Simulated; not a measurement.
Surface energy of the Au(110) slab, the mean of its two faces: levels of theory

This concerns the surface energy of the Au(110) slab, the mean of its two faces. Reaction: 10 Au (fcc) → cell A.

A: a slab of Au (fcc, Fm-3m) cut along (110), 10 atoms, rectangular cell of 4.16 × 2.94 Å (12.2 Å²), symmetry Pmmn, 13.0 Å thick under 16 Å of vacuum, in-plane vectors held at the crystal's; planes from bottom to top: Au × 10; all atoms within 0.5 Å of the crystal's sites, so no reconstruction; spin state with PBE: run without spin.

The program with PAW potentials; structures come from PBE relaxations, nuclei static, no net charge. The program runs with its default PAW set. Other levels take these structures. The lattices are those relaxed with PBE, so at other levels the solids can be strained, which adds to the spread. A dispersion term (D3(BJ), or D4 for r2SCAN) was computed beside these levels and is taken off wherever the name lacks it. The runs are scalar-relativistic, without spin-orbit coupling.

| Level | value (J/m²) |
|---|---|
| PBE | 0.92 |
| PBE+D3(BJ) | 1.58 |
| LDA | ? |
| PBEsol | 1.25 |
| RPBE | ? |
| r2SCAN+D4 | 1.35 |

Some entries are withheld; supply them.


- LDA, value (J/m²): 1.42
- RPBE, value (J/m²): 0.68

The levels span 0.90 J/m², from RPBE (0.68) to PBE+D3(BJ) (1.58).

Rough cost of one single point on cell A, against PBEsol's on the same shared machine and with each level's own mesh and cutoff: r2SCAN about 2 times.
